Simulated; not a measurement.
Start of a relaxation of (Ge)6/(GaAs)6 zinc blende (110) superlattice on InP:

```yaml
crystal:
  lattice:
    - [4.21475, 0.00000, 0.00000]
    - [0.00000, 5.95575, 0.00000]
    - [0.00000, 0.00000, 23.80980]
  atoms:
    - { symbol: Ge, position: [0.00000, 0.00000, 0.00000] }
    - { symbol: Ge, position: [0.50000, 0.25000, 0.00000] }
    - { symbol: Ge, position: [0.50000, 0.50000, 0.08346] }
    - { symbol: Ge, position: [0.00000, 0.75000, 0.08346] }
    - { symbol: Ge, position: [0.00000, 0.00000, 0.16692] }
    - { symbol: Ge, position: [0.50000, 0.25000, 0.16692] }
    - { symbol: Ge, position: [0.50000, 0.50000, 0.25038] }
    - { symbol: Ge, position: [0.00000, 0.75000, 0.25038] }
    - { symbol: Ge, position: [0.00000, 0.00000, 0.33384] }
    - { symbol: Ge, position: [0.50000, 0.25000, 0.33384] }
    - { symbol: Ge, position: [0.50000, 0.50000, 0.41730] }
    - { symbol: Ge, position: [0.00000, 0.75000, 0.41730] }
    - { symbol: Ga, position: [0.00000, 0.00000, 0.50063] }
    - { symbol: As, position: [0.50000, 0.25000, 0.50063] }
    - { symbol: Ga, position: [0.50000, 0.50000, 0.58384] }
    - { symbol: As, position: [0.00000, 0.75000, 0.58384] }
    - { symbol: Ga, position: [0.00000, 0.00000, 0.66705] }
    - { symbol: As, position: [0.50000, 0.25000, 0.66705] }
    - { symbol: Ga, position: [0.50000, 0.50000, 0.75025] }
    - { symbol: As, position: [0.00000, 0.75000, 0.75025] }
    - { symbol: Ga, position: [0.00000, 0.00000, 0.83346] }
    - { symbol: As, position: [0.50000, 0.25000, 0.83346] }
    - { symbol: Ga, position: [0.50000, 0.50000, 0.91667] }
    - { symbol: As, position: [0.00000, 0.75000, 0.91667] }
```

Calculation: PBE (plane waves to 420 eV, PAW). Scalar-relativistic, without spin–orbit coupling. Its k-point mesh 7×5×2, Fermi–Dirac width 0.01 eV.

Held fixed: cell quantities a, b, angles; free forces relaxed under 0.02 eV/Å.

Problem. What does it relax into, and how much energy is released?

Solution. The energy falls by 0.139 eV, and the end has space group Pmn2_1, which the start had and the run cannot lower.

```yaml
crystal:
  lattice:
    - [4.21475, 0.00000, 0.00000]
    - [0.00000, 5.95575, 0.00000]
    - [0.00000, 0.00000, 24.08624]
  atoms:
    - { symbol: Ge, position: [0.00000, 0.99903, 0.00103] }
    - { symbol: Ge, position: [0.50000, 0.24287, 0.99907] }
    - { symbol: Ge, position: [0.50000, 0.49032, 0.08363] }
    - { symbol: Ge, position: [0.00000, 0.73467, 0.08315] }
    - { symbol: Ge, position: [0.00000, 0.99264, 0.16638] }
    - { symbol: Ge, position: [0.50000, 0.23698, 0.16742] }
    - { symbol: Ge, position: [0.50000, 0.49264, 0.25092] }
    - { symbol: Ge, position: [0.00000, 0.73698, 0.24988] }
    - { symbol: Ge, position: [0.00000, 0.99032, 0.33366] }
    - { symbol: Ge, position: [0.50000, 0.23467, 0.33415] }
    - { symbol: Ge, position: [0.50000, 0.49903, 0.41627] }
    - { symbol: Ge, position: [0.00000, 0.74287, 0.41823] }
    - { symbol: Ga, position: [0.00000, 0.00619, 0.49976] }
    - { symbol: As, position: [0.50000, 0.25364, 0.50132] }
    - { symbol: Ga, position: [0.50000, 0.51529, 0.58398] }
    - { symbol: As, position: [0.00000, 0.75865, 0.58444] }
    - { symbol: Ga, position: [0.00000, 0.01289, 0.66762] }
    - { symbol: As, position: [0.50000, 0.25683, 0.66665] }
    - { symbol: Ga, position: [0.50000, 0.51289, 0.74968] }
    - { symbol: As, position: [0.00000, 0.75683, 0.75065] }
    - { symbol: Ga, position: [0.00000, 0.01529, 0.83332] }
    - { symbol: As, position: [0.50000, 0.25865, 0.83286] }
    - { symbol: Ga, position: [0.50000, 0.50619, 0.91754] }
    - { symbol: As, position: [0.00000, 0.75364, 0.91598] }
```
